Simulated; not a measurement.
Defect: Cl vacancy in CaCl2 (Pnnm), charge state +1. Computed with PBE, PAW (plane waves to 420 eV).

Settings: 72 host sites, the relaxed PBE lattice, the Γ point alone, smearing 0.01 eV, spin-restricted, no image-charge correction. No zero-point or tunnelling terms. The charge state is imposed; whether it is stable for some Fermi level was not computed. Forms of the defect that were not tried may lie lower.

Barriers: single points on a 2×2×2 k-point mesh shifted by half a step at the bands' geometries.

The step: a nearby Cl atom hops onto the vacant site; the atom moves 3.31 Å along (-0.37, 0.35, 0.00) of the unit cell; the moving atom starts with neighbours 2 Ca at 2.71, Ca at 2.87 Å and ends with 2 Ca at 2.71, Ca at 2.87 Å.

Give the migration barrier of this step at the level PBE, PAW.

551 meV, the same both ways. At the saddle the moving atom has neighbours 2 Ca at 2.52 Å. The saddle point's order was not checked, and it lies on a symmetry element of the cell, where a band can be held.
